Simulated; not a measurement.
Stacking variants in As

The parent structure is As in the A7 type structure (space group R-3m, No. 166; a = 3.761 Å, c = 10.734 Å (hexagonal axes); layered).

Each stacking is fully relaxed; shifts [u, v] are in units of the layer's in-plane vectors (at 120° in hexagonal layers), while a₁, a₂ are such vectors taken at 60°.

All numbers come from plane-wave PAW DFT at the r2SCAN+rVV10 level (unnamed code 500 eV), no spin-orbit coupling.

Candidates:
(a) two layers a cell, second shifted by (a₁+a₂)/3, start P-3m1
(b) one layer a cell, next layer shifted by [0, 0], start P-3m1
(c) two layers a cell, second turned by 180° and shifted by [0, 0], start P6_3mc
(d) one layer a cell, next layer shifted by 2(a₁+a₂)/3, start R-3m
(e) one layer a cell, next layer shifted by (a₁+a₂)/3, start R-3m

Order them by mean layer spacing (stacking height per layer), lowest first.

(d) one layer a cell, next layer shifted by 2(a₁+a₂)/3, start R-3m (3.58 Å), (c) two layers a cell, second turned by 180° and shifted by [0, 0], start P6_3mc (4.31 Å), (b) one layer a cell, next layer shifted by [0, 0], start P-3m1 (4.51 Å), (a) two layers a cell, second shifted by (a₁+a₂)/3, start P-3m1 (half of the two-layer cell's 10.01 Å), (e) one layer a cell, next layer shifted by (a₁+a₂)/3, start R-3m (5.40 Å)

No symmetry-breaking start was tried, so stability is untested.
